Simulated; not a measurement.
rutile-type MgF2, cell Mg24F48, fixed volume of 11.38 Å³/atom; nuclei sampled by path-integral MD with a finite ring of beads (0.4 ps or more). These are PBE (plane waves, PAW) values and carry that method's errors. One k-point. By the program's own estimate these rings hold the quantum spread of harmonic modes up to 660 cm⁻¹ to 2.1 % at the worst; if the kinetic energy errs by twice that share (a guess), it is low by up to some 3.4 meV.

```
T (K)  beads  3k_BT/2 (meV)  quantum kinetic energy (meV/atom)  its block error (meV)
-----  -----  -------------  ---------------------------------  ---------------------
100       11           12.9                               30.0                   0.12
300        6           38.8                               46.5                   0.06
600        4           77.6                                  ?                   0.04
```

Use an Einstein model of the phonons, K = (3/4)ħω coth(ħω/2k_BT), fixed at the 100 K row, to predict the withheld kinetic energy.

K = 30.0 meV at 100 K needs ħω = 39 meV. At 600 K this gives 81.2 meV; the path-integral run gave 81.6 meV, 0.4 meV above the model. That is more than the block error at 600 K, and too few beads there would make the run low, not high. A real crystal's spread of phonon frequencies gives a difference of this sign, since one frequency fixed in the cold underrates the stiff modes' quantum share in the heat. A 100 K value that is low for want of beads would also pull the model down.
